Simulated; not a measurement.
Adsorption energy and surface dipole of H on the 1x1 (101) (indexed on the two-atom tetragonal cell) surface of TiAl (cut with top plane Al + Ti), one in a 2x1 cell, started at the site 'hollow Al-Ti-Ti over Al at depth 4.7 Å', worked from the runs' numbers; total energies count from the potentials' own zero.

Computed with RPBE, at the PBE geometry (plane waves to 420 eV, PAW).

Set-up: 17 atoms, 7.1 Å thick at the start under the adsorbate (thin: gaps and levels are the slab's own); mesh 5x6x1; 0.1 eV smearing; dipole correction on; single point; on the structure that PBE left under its start's symmetry; no spin, no spin-orbit, no U, no dispersion correction. At the end it is bonded to Al + 2 Ti. In PBE it is, or lies within 0.03 eV of, the lowest of the starts that converged.

```
quantity                                                            value
----------------------------------------------------------  -------------
slab with the adsorbate                                     -24373.492 eV
clean slab, same cell and mesh                              -24356.667 eV
reference, ½ H2(g)                                             -16.036 eV
area of the cell                                                 27.99 Å²
change of the step from the bottom to the top vacuum level       0.009 eV
```

**Question.** What is the adsorption energy against this reference?

**Answer.** E(slab + adsorbate) − E(slab) − E(reference) = -0.79 eV, so in this state the adsorbate is more stable than in the reference, at a coverage of 3.57 a nm².
